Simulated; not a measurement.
```yaml
crystal:
  lattice:
    - [-0.00046, 5.97609, 5.97453]
    - [5.97013, 0.00575, 5.96832]
    - [5.96862, 5.96838, 0.00726]
  atoms:
    - { symbol: In, position: [0.99522, 0.00435, 0.99572] }
    - { symbol: In, position: [0.00151, 0.00237, 0.50374] }
    - { symbol: In, position: [0.99813, 0.50198, 0.00017] }
    - { symbol: In, position: [0.00116, 0.49362, 0.50229] }
    - { symbol: In, position: [0.50307, 0.00256, 0.00171] }
    - { symbol: Ga, position: [0.49415, 0.00626, 0.49490] }
    - { symbol: Ga, position: [0.50205, 0.49154, 0.00331] }
    - { symbol: Ga, position: [0.50090, 0.49914, 0.50051] }
    - { symbol: As, position: [0.12481, 0.12456, 0.12505] }
    - { symbol: P, position: [0.14067, 0.11986, 0.61997] }
    - { symbol: As, position: [0.14046, 0.62034, 0.11970] }
    - { symbol: As, position: [0.14056, 0.61994, 0.61905] }
    - { symbol: P, position: [0.61562, 0.13429, 0.13462] }
    - { symbol: As, position: [0.61569, 0.13403, 0.61518] }
    - { symbol: As, position: [0.61438, 0.61565, 0.13461] }
    - { symbol: As, position: [0.61160, 0.62950, 0.62947] }
```

The mixing enthalpy is taken against the end members in the zinc blende type, relaxed in the same cell and mesh.

Calculation: PBE (plane waves to 420 eV, PAW). Scalar-relativistic, without spin–orbit coupling; PBE gaps are too small against experiment. Its k-point mesh 4×4×4, Fermi–Dirac width 0.01 eV.

Problem. Give the composition and order of this alloy cell, and its volume, bond lengths, mixing enthalpy and gap.

Solution. A 16-atom cell of (Ga,In)(As,P) started in the zinc blende structure, site fractions Ga 0.375, In 0.625, As 0.750, P 0.250, short-range order -0.07 among the nearest Ga and In sites and -0.11 among the nearest As and P sites (0 is random, a negative value favours unlike neighbours), but -0.60 and -0.33 in the second shell, so the cell is not random beyond the nearest sites. Space group P1 at the end. So small a repeating cell also restrains the relaxation of the bonds, so the mixing enthalpy belongs to this ordered cell and not to a random alloy.
```
Item                                                                                                    Value
----------------------------------------------------------  -------------------------------------------------
volume per atom                                                                                      26.58 Å³
As–In bonds (within 1.22 times the sum of covalent radii)        2.639 Å on average, from 2.600 to 2.687 (15)
As–Ga bonds (within 1.22 times the sum of covalent radii)         2.537 Å on average, from 2.486 to 2.596 (9)
In–P bonds (within 1.22 times the sum of covalent radii)          2.593 Å on average, from 2.574 to 2.621 (5)
Ga–P bonds (within 1.22 times the sum of covalent radii)          2.461 Å on average, from 2.439 to 2.482 (3)
mixing enthalpy per site of the first mixed sublattice                                                 64 meV
departure of the mean lattice parameter from Vegard's line  under 0.15 %, inside the noise of the relaxations
PBE gap over the mesh and listed points off it                                            closed or nearly so
```
